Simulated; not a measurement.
Structure of liquid or glassy (it is in mid-quench) hafnia (Hf40O80) (periodic cell): The frame is taken from the quench, at a set temperature of 1485 K (mean kinetic temperature of the ramp that ends there 1800 K), run with the CHGNet potential and a short-range wall. O atoms were pushed apart under 1.9 Å during the dynamics, to hinder bonds among them. The volume is set by the preparation, not predicted. It is a model cell: composition and starting density were chosen by hand, and all elements were melted together. The stretch lasted under a few ps.

```
CELL_PARAMETERS angstrom
     11.61038     0.00000     0.00000
      0.00000    11.61038     0.00000
      0.00000     0.00000    11.61038
ATOMIC_POSITIONS crystal
  Hf 0.89914 0.76840 0.36655
  Hf 0.04683 0.30847 0.82357
  Hf 0.67196 0.93164 0.40674
  Hf 0.34200 0.97207 0.76123
  Hf 0.37703 0.10318 0.45179
  Hf 0.70851 0.89495 0.13185
  Hf 0.97351 0.63540 0.80926
  Hf 0.44984 0.62896 0.19867
  Hf 0.06091 0.46362 0.32168
  Hf 0.22348 0.24388 0.65240
  Hf 0.35966 0.38625 0.38638
  Hf 0.86691 0.22899 0.63045
  Hf 0.11435 0.97530 0.50060
  Hf 0.56387 0.10732 0.64011
  Hf 0.22004 0.10209 0.99528
  Hf 0.43541 0.81842 0.52952
  Hf 0.00556 0.81771 0.02690
  Hf 0.85353 0.13377 0.05050
  Hf 0.52488 0.14391 0.93743
  Hf 0.60342 0.61129 0.42144
  Hf 0.82536 0.91242 0.65537
  Hf 0.43582 0.94384 0.13854
  Hf 0.27493 0.72170 0.95960
  Hf 0.75018 0.46347 0.23119
  Hf 0.26239 0.51329 0.68617
  Hf 0.44936 0.47764 0.91400
  Hf 0.18776 0.88192 0.24602
  Hf 0.56098 0.85131 0.84138
  Hf 0.67929 0.62462 0.72893
  Hf 0.02133 0.99373 0.83341
  Hf 0.55485 0.38350 0.62692
  Hf 0.97485 0.48351 0.05243
  Hf 0.57976 0.17407 0.23188
  Hf 0.68707 0.63675 0.03163
  Hf 0.15027 0.67925 0.49108
  Hf 0.84111 0.51529 0.50736
  Hf 0.83626 0.22711 0.34894
  Hf 0.25631 0.38526 0.11702
  Hf 0.74637 0.37555 0.88211
  Hf 0.12283 0.16307 0.28115
  O  0.61540 0.48250 0.78531
  O  0.16315 0.79516 0.09023
  O  0.16701 0.38137 0.73596
  O  0.44146 0.65731 0.36607
  O  0.96177 0.64789 0.00518
  O  0.35729 0.10661 0.64670
  O  0.96440 0.15291 0.19104
  O  0.47663 0.25010 0.54581
  O  0.22014 0.50435 0.38277
  O  0.71486 0.82515 0.74760
  O  0.19223 0.96430 0.83572
  O  0.62466 0.47223 0.00821
  O  0.55101 0.67546 0.87957
  O  0.31561 0.55899 0.83550
  O  0.27436 0.97712 0.11734
  O  0.14877 0.72932 0.86188
  O  0.94307 0.83433 0.86064
  O  0.22963 0.31261 0.27997
  O  0.08795 0.99347 0.32480
  O  0.99553 0.60502 0.41331
  O  0.46797 0.15353 0.09568
  O  0.44225 0.20846 0.32790
  O  0.41352 0.38828 0.71283
  O  0.26893 0.35421 0.54722
  O  0.26880 0.92024 0.55226
  O  0.37004 0.46373 0.21646
  O  0.87592 0.94571 0.07108
  O  0.66459 0.25993 0.63353
  O  0.46794 0.83696 0.69966
  O  0.32575 0.68747 0.58930
  O  0.06402 0.21352 0.64728
  O  0.20547 0.13976 0.47428
  O  0.82773 0.87147 0.48919
  O  0.56445 0.98663 0.25215
  O  0.10712 0.58626 0.63378
  O  0.59233 0.68969 0.57573
  O  0.70837 0.11225 0.34238
  O  0.72356 0.29610 0.19790
  O  0.59457 0.28270 0.85948
  O  0.10162 0.39311 0.00290
  O  0.18413 0.20136 0.85163
  O  0.49639 0.46289 0.47868
  O  0.04247 0.28402 0.36392
  O  0.69064 0.00888 0.57335
  O  0.58797 0.78814 0.41103
  O  0.67439 0.08032 0.04196
  O  0.38419 0.59758 0.03149
  O  0.33394 0.00357 0.30142
  O  0.78915 0.38601 0.40436
  O  0.33077 0.38378 0.96940
  O  0.38291 0.78449 0.14206
  O  0.69944 0.50381 0.57433
  O  0.79451 0.63182 0.87189
  O  0.57301 0.50881 0.25919
  O  0.87001 0.12160 0.49372
  O  0.08561 0.97103 0.99739
  O  0.55132 0.94566 0.00777
  O  0.83720 0.32199 0.00363
  O  0.37902 0.85126 0.89508
  O  0.74368 0.80104 0.00547
  O  0.85222 0.05950 0.74794
  O  0.19103 0.74289 0.34064
  O  0.81330 0.59814 0.14371
  O  0.55488 0.03396 0.79543
  O  0.00122 0.79791 0.22141
  O  0.02901 0.80248 0.49324
  O  0.12809 0.49203 0.15896
  O  0.77807 0.88342 0.29189
  O  0.91551 0.38357 0.58247
  O  0.37008 0.10970 0.88796
  O  0.02380 0.93936 0.64215
  O  0.50032 0.99776 0.47905
  O  0.77347 0.62542 0.38354
  O  0.87189 0.62351 0.66057
  O  0.21150 0.20392 0.12412
  O  0.59148 0.74415 0.15080
  O  0.94570 0.12156 0.92116
  O  0.93221 0.41735 0.20171
  O  0.87642 0.29186 0.79372
  O  0.00275 0.47122 0.84228
```

Level of theory: PBE, scalar-relativistic without spin-orbit coupling (plane waves to 420 eV, PAW). Sampling: the zone centre alone; Fermi-Dirac width 0.1 eV; no spin polarisation.

Problem. What static pressure (without the ions' kinetic part) does the frame have on this sampling and cutoff?

Solution. 2.02 GPa

Problem. Predict the force on each atom.

Solution. 
| atom | Fx | Fy | Fz |
|---|---|---|---|
| Hf1 | 2.39 | 0.03 | -1.34 |
| Hf2 | 0.29 | -0.43 | 3.01 |
| Hf3 | -0.89 | 2.67 | 2.00 |
| Hf4 | -1.74 | -0.45 | 1.62 |
| Hf5 | -2.08 | 0.83 | -1.70 |
| Hf6 | -0.47 | 2.12 | -2.41 |
| Hf7 | 0.15 | 1.19 | -0.10 |
| Hf8 | -0.60 | 0.61 | 0.23 |
| Hf9 | 3.36 | -1.52 | -0.51 |
| Hf10 | 2.25 | -2.79 | 0.52 |
| Hf11 | -1.61 | 1.48 | -0.13 |
| Hf12 | 0.47 | -1.50 | 0.10 |
| Hf13 | -0.64 | -0.59 | 2.70 |
| Hf14 | 1.13 | 1.36 | -2.21 |
| Hf15 | -0.15 | -2.67 | -1.83 |
| Hf16 | 0.09 | -4.25 | 0.22 |
| Hf17 | -1.57 | 0.30 | 2.62 |
| Hf18 | -0.32 | -1.49 | 2.09 |
| Hf19 | 2.92 | -1.16 | 1.14 |
| Hf20 | -3.53 | -0.28 | 1.67 |
| Hf21 | 1.10 | 2.13 | 0.88 |
| Hf22 | -0.02 | -0.47 | 0.54 |
| Hf23 | 1.73 | 1.47 | 1.43 |
| Hf24 | -0.94 | -0.33 | 0.83 |
| Hf25 | 0.67 | 0.68 | -1.82 |
| Hf26 | 1.20 | 1.42 | -1.61 |
| Hf27 | 0.74 | -3.16 | -2.70 |
| Hf28 | 1.40 | -1.49 | 3.45 |
| Hf29 | 1.84 | 2.90 | -1.35 |
| Hf30 | -1.48 | -1.33 | -1.85 |
| Hf31 | -1.11 | 2.35 | -1.56 |
| Hf32 | 1.20 | 0.18 | -0.84 |
| Hf33 | 0.35 | -1.12 | -1.11 |
| Hf34 | 0.17 | 3.10 | -1.66 |
| Hf35 | 1.11 | -0.94 | 0.37 |
| Hf36 | 5.36 | 1.08 | 2.60 |
| Hf37 | 2.61 | -1.54 | -0.43 |
| Hf38 | -2.50 | -0.99 | 0.72 |
| Hf39 | -2.70 | 0.21 | -1.42 |
| Hf40 | 0.52 | 2.25 | -0.92 |
| O41 | -0.16 | -1.23 | -0.69 |
| O42 | 1.74 | -1.75 | -0.93 |
| O43 | 0.96 | 1.84 | 0.05 |
| O44 | -0.71 | 0.56 | -0.04 |
| O45 | 1.69 | -0.39 | -1.37 |
| O46 | 0.84 | -0.45 | 0.41 |
| O47 | -1.32 | 0.64 | 0.76 |
| O48 | -0.09 | -2.84 | -0.83 |
| O49 | -1.05 | 0.93 | 1.54 |
| O50 | -1.57 | -0.99 | 0.42 |
| O51 | 1.65 | 0.78 | -2.81 |
| O52 | 0.38 | -0.05 | 0.22 |
| O53 | 1.61 | 0.67 | -0.82 |
| O54 | -0.01 | 1.64 | -0.14 |
| O55 | -1.17 | 1.87 | -2.75 |
| O56 | -2.74 | -1.41 | -0.98 |
| O57 | 0.63 | 0.90 | -1.71 |
| O58 | 0.86 | -0.19 | 1.95 |
| O59 | -0.74 | 0.75 | 1.41 |
| O60 | -0.58 | -1.52 | -0.71 |
| O61 | -0.20 | 0.37 | 1.46 |
| O62 | 0.72 | 1.58 | 0.09 |
| O63 | -1.51 | 1.35 | 2.05 |
| O64 | 1.04 | 2.63 | -2.78 |
| O65 | 0.85 | -0.45 | -0.13 |
| O66 | 0.94 | 0.11 | 0.89 |
| O67 | -1.09 | 1.94 | 1.05 |
| O68 | 3.58 | -3.29 | 0.86 |
| O69 | -1.14 | 2.10 | -1.89 |
| O70 | -1.10 | -0.27 | -1.23 |
| O71 | -3.76 | -0.98 | 1.11 |
| O72 | -0.95 | -0.99 | -0.37 |
| O73 | -0.69 | -0.75 | -0.34 |
| O74 | 0.90 | 0.32 | -0.56 |
| O75 | 0.89 | 0.06 | 1.16 |
| O76 | -0.89 | -0.50 | 2.78 |
| O77 | -0.33 | 1.08 | -0.48 |
| O78 | -1.06 | -1.61 | 1.15 |
| O79 | 0.70 | -0.63 | 1.11 |
| O80 | 0.61 | -3.39 | -2.50 |
| O81 | -1.23 | -0.69 | 0.22 |
| O82 | 0.02 | 0.14 | -0.29 |
| O83 | -2.60 | 0.90 | 0.65 |
| O84 | -0.76 | 0.09 | 1.28 |
| O85 | -0.36 | 2.12 | -0.41 |
| O86 | 3.31 | 2.79 | 1.35 |
| O87 | 0.50 | -0.80 | 0.16 |
| O88 | -0.53 | -0.51 | 2.35 |
| O89 | -0.59 | -0.67 | -2.85 |
| O90 | 1.65 | -2.29 | -0.63 |
| O91 | -1.00 | -0.03 | 0.97 |
| O92 | -4.03 | -0.20 | 1.82 |
| O93 | -0.78 | -2.35 | -0.28 |
| O94 | 3.88 | 0.45 | -0.09 |
| O95 | 0.64 | 2.38 | -1.29 |
| O96 | 0.06 | 2.06 | 0.40 |
| O97 | -1.29 | -1.87 | -1.22 |
| O98 | 0.92 | 0.24 | 1.84 |
| O99 | -0.03 | -0.16 | -0.35 |
| O100 | -0.52 | -1.76 | -1.52 |
| O101 | 0.22 | -0.71 | -1.95 |
| O102 | 1.75 | 1.13 | -0.20 |
| O103 | -1.43 | -1.28 | -0.06 |
| O104 | -0.21 | -0.14 | -0.74 |
| O105 | -1.56 | 0.24 | 1.50 |
| O106 | 0.83 | 0.35 | -1.54 |
| O107 | -1.29 | 2.65 | 2.66 |
| O108 | 1.56 | -1.66 | -2.42 |
| O109 | 0.17 | -0.82 | -0.06 |
| O110 | -1.18 | -1.44 | -0.02 |
| O111 | -0.42 | 1.55 | 1.08 |
| O112 | 1.02 | -1.61 | 2.07 |
| O113 | 0.55 | 0.34 | -1.62 |
| O114 | -1.10 | 0.38 | 0.22 |
| O115 | -1.11 | -0.25 | -0.60 |
| O116 | 1.19 | -1.80 | 0.01 |
| O117 | 1.58 | 1.71 | -0.49 |
| O118 | -1.94 | -0.09 | 2.44 |
| O119 | -2.20 | 0.52 | -0.55 |
| O120 | -2.04 | 2.76 | 0.49 |
(forces in eV/Å)
